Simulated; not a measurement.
## Pulling apart hcp Re on a (10-10) plane

A periodic column of 10 atoms of hcp Re on a (10-10) plane, 12.0 Å high with a cross-section of 12.44 Å², is opened rigidly by δ between two planes (Re and Re) that lie 1.60 Å apart in the crystal; no atom relaxes. E is the energy per area over the closed crystal. It reaches 6.01 J/m² at δ = 3.5 Å and 6.075 J/m² at 7 Å, which is taken as W, the work of separation into unrelaxed faces. Rose's binding relation, made for metals, has E = W·[1 - (1 + t)·exp(-t)] with t = δ/λ, so each row gives a t, and t should be a line through zero in δ. At large t a small error in W moves t much: 1 % in W is about 0.05 at t = 3. The numbers are results of PBE (plane waves to 420 eV, PAW), not measurements. All rows share a 15×9×4 k mesh and Fermi-Dirac smearing of 0.1 eV (energies taken to zero smearing), without spin polarisation or spin-orbit coupling.

| δ (Å) | t | E (J/m²) |
|---|---|---|
| 0.30 | 0.57 | 0.681 |
| 0.45 | 0.85 | 1.263 |
| 0.60 | 1.12 | 1.863 |
| 0.80 | 1.47 | 2.623 |
| 1.00 | 1.81 | 3.286 |
| 1.70 | ? | ? |

Taking a straight line for t over the 5 complete rows: With u = δ - 0.63, the rows have u = -0.33000, -0.18000, -0.03000, 0.17000, 0.37000. Means: u 0, t 1.164. About the means, the sum of products is 0.54490 and the sum of squares of u is 0.30800; the slope is their ratio. Least squares gives t = 1.164 + 1.769·u. Residuals (row less fit): -0.010, 0.004, 0.009, 0.005, -0.009; standard error 0.010 (degrees of freedom: 3). The slope gives λ = 0.57 Å, and the line's value at δ = 0 is 0.05, where the relation has zero. The relation's largest opening stress is W/(e·λ) = 6.075/(2.718 × 0.57) × 10 = 39 GPa; the steepest step between computed openings has 40 GPa.

Question: Estimate the missing t (δ = 1.70); what did the run itself give?

Answer: u = 1.07000, so t = 1.164 + 1.769 × 1.07000 = 3.057. The calculation gives 3.04, 0.017 below the prediction (0.7 % of the range of t in the table). The row lies outside the fitted rows, so this is an extrapolation.

 Openings of 0.15, 1.3, 2.2 and 2.8 Å were run too and aren't shown. Only series are tabulated where E rises all the way to W of 0.6 J/m² or more and the shown t lie near a line through zero, so the table doesn't show how often the relation holds.

In energy, the predicted t means E = 6.075 × [1 - (1 + 3.06)·exp(-3.06)] = 4.92 J/m², against 4.90 J/m² from the run.

Each row is one calculation, so residuals can be the form's limits or numerical noise.
